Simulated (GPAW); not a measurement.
## GPAW on MgCr₂O₆ (Pm, 9 atoms in the cell)

The first run did not converge. Several remedies were tried. Method: DFT LDA (Perdew-Wang 92), plane waves, GPAW PAW datasets LDA (gpaw-data 1.0.1).

Input:

```python
from ase import Atoms
from ase.units import GPa
from gpaw import GPAW

atoms = Atoms(['Mg', 'Cr', 'Cr', 'O', 'O', 'O', 'O', 'O', 'O'],
              cell=[[5.440675, 0.000000, 0.000000],
                    [0.000000, 5.535817, 0.000000],
                    [-2.298145, 0.000000, 5.234601]],
              positions=[[1.421691, 2.767908, 0.721642],
                         [3.605117, 0.000000, 0.932125],
                         [1.461826, 2.767908, 4.251438],
                         [-0.196618, 0.000000, 0.821728],
                         [3.082378, 2.767908, 4.646651],
                         [0.566472, 4.047679, 5.229785],
                         [0.566472, 1.488138, 5.229785],
                         [0.995985, 2.767908, 2.635726],
                         [2.941246, 0.000000, 2.423934]],
              pbc=True)

atoms.set_initial_magnetic_moments([0.0, 3.0, 3.0, 0.0, 0.0, 0.0, 0.0, 0.0, 0.0])

calc = GPAW(spinpol=True,
            mode={'name': 'pw', 'ecut': 950},
            xc='LDA',
            kpts=(3, 3, 3),
            occupations={'name': 'methfessel-paxton', 'width': 0.02, 'order': 0},
            nbands=-8,
            convergence={'density': 1e-05, 'bands': -6},
            symmetry={'symmorphic': False, 'tolerance': 0.0005},
            maxiter=150)

atoms.calc = calc

energy = atoms.get_potential_energy()
print('Energy (eV):', round(energy, 6))
forces = atoms.get_forces()
print('Forces (eV/Ang):')
print(forces.round(5))
stress = atoms.get_stress()
print('Stress (GPa, Voigt):', (stress / GPa).round(4))
```

Output (repeated stretches shortened):

```
     iter     time        total  log10-change:  magmom
                         energy   eigst   dens
iter:   1 --:--:--   -80.092492   +0.84           +5.9703
iter:   2 --:--:--   -77.897324   -0.14  -0.89    +3.1911
iter:   3 --:--:--   -75.125066   -0.29  -0.97    +2.0132
iter:   4 --:--:--   -74.872770   -1.05  -1.20    +2.0266
iter:   5 --:--:--   -73.933019   -0.92  -1.16    +2.0075
   [... 2 lines left out ...]
iter:   8 --:--:--   -73.465904   -1.83  -1.70    +2.0029
iter:   9 --:--:--   -73.462112   -2.41  -1.87    +2.0006
iter:  10 --:--:--   -73.415500   -2.15  -2.03    +1.9992
iter:  11 --:--:--   -73.412294   -2.47  -2.36    +1.9995
iter:  12 --:--:--   -73.425967c  -2.76  -2.39    +1.9999
   [... lines left out ...]
iter: 149 --:--:--   -73.417264c  -7.20  -8.26c   +2.0000
iter: 150 --:--:--   -73.417264c  -7.35  -8.37c   +2.0000

Did not converge!

Here are some tips:

1) Make sure the geometry and spin-state is physically sound.
2) Use less aggressive density mixing.
3) Solve the eigenvalue problem more accurately at each scf-step.
4) Use a smoother distribution function for the occupation numbers.
5) Try adding more empty states.
6) Use enough k-points.
7) Don't let your structure optimization algorithm take too large steps.
8) Solve the Poisson equation more accurately.
9) Better initial guess for the wave functions.

See details here:

    https://gpaw.readthedocs.io/documentation/convergence.html
Traceback (most recent call last):
   [... frames left out ...]
gpaw.KohnShamConvergenceError: Did not converge!  See text output for help.
```

**Question.** Which changes of the SCF settings fix it?

**Answer.** One answer among several that fit: Convergence came with: occupations.name: methfessel-paxton → fermi-dirac; occupations.width: 0.02 eV → 0.2 eV; occupations.order: 0 → default.

```json
[
 {"change": "mixer.beta: default → 0.15", "ending": "not converged", "iterations": "150", "energy (eV/atom)": "–", "net moment (μB/atom)": "–"},
 {"change": "mixer.beta: default → 0.01", "ending": "time limit", "iterations": "142", "energy (eV/atom)": "–", "net moment (μB/atom)": "–"},
 {"change": "eigensolver: default → rmm-diis", "ending": "time limit", "iterations": "149", "energy (eV/atom)": "–", "net moment (μB/atom)": "–"},
 {"change": "mixer.method: default → difference; mixer.beta_m: default → 0.2; mixer.nmaxold_m: default → 3", "ending": "not converged", "iterations": "150", "energy (eV/atom)": "–", "net moment (μB/atom)": "–"},
 {"change": "occupations.name: methfessel-paxton → fermi-dirac; occupations.width: 0.02 eV → 0.2 eV; occupations.order: 0 → default", "ending": "converged", "iterations": "140", "energy (eV/atom)": "-8.1813", "net moment (μB/atom)": "0.18"}
]
```

The energy in the table is the free energy, with the entropy term of the 0.2 eV smearing (-73.63 eV per cell); extrapolated to zero width it is -73.39 eV. The wide smearing also lowers the net moment, so the cure changes the result and not only the path to it. In the first run the energy and density had converged by the iteration cap, and only the eigenstates were still just short of their threshold. A somewhat higher maxiter would therefore probably have been enough, without touching the smearing; the run with wide smearing itself took 140 of the 150 iterations allowed. All runs started from parallel Cr moments; other magnetic orders were not tried.

The starting cell comes from a database of computed structures (which also holds hypothetical and non-ambient phases and stackings), without a prior relaxation at this level. Its lattice was rescaled by a random factor within 2.5 % of one.
